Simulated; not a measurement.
The starting structures come from a database of crystals and need not be the phases stable at ambient conditions.

Evanescent states of BaTiO₃ (R3m, 5 atoms a cell, 13.1 Å³ an atom, -2 GPa at this level) along the normal of (100) in the hexagonal axes of R3m (a plane that holds the polar axis, not the perovskite's cube face)

Calculation: r2SCAN (plane waves, PAW).

The gap is the functional's own, uncorrected, and κ follows it; spin-orbit coupling is left out. Mid-gap means the computed energy nearest the middle.

Energies count from the valence-band top; κ is the least over a 6×4 mesh across the current.

```tsv
E (eV)	κ (1/Å)	where
0.07	0.137	off Γ
0.21	0.221	off Γ
0.35	0.272	off Γ
0.49	0.310	off Γ
0.63	0.339	off Γ
0.77	0.351	Γ
0.91	0.357	Γ
1.05	0.360	Γ
1.19	0.361	off Γ
1.33	0.358	off Γ
1.47	0.354	Γ
1.61	0.346	Γ
1.75	0.336	Γ
1.89	0.323	Γ
2.03	0.307	Γ
2.17	0.286	Γ
2.31	0.259	Γ
2.45	0.222	Γ
2.59	0.169	Γ
2.73	0.065	Γ
```

How thick must the barrier be to attenuate the transmission by 10^4 when the electrodes' Fermi level lies at 1.61 eV, and what attenuation does that film give at 2.17 eV?

d = 4 ln 10 / (2 × 0.346) = 13.3 Å. At 2.17 eV it gives 4 × 0.286/0.346 = 3.3 decades.
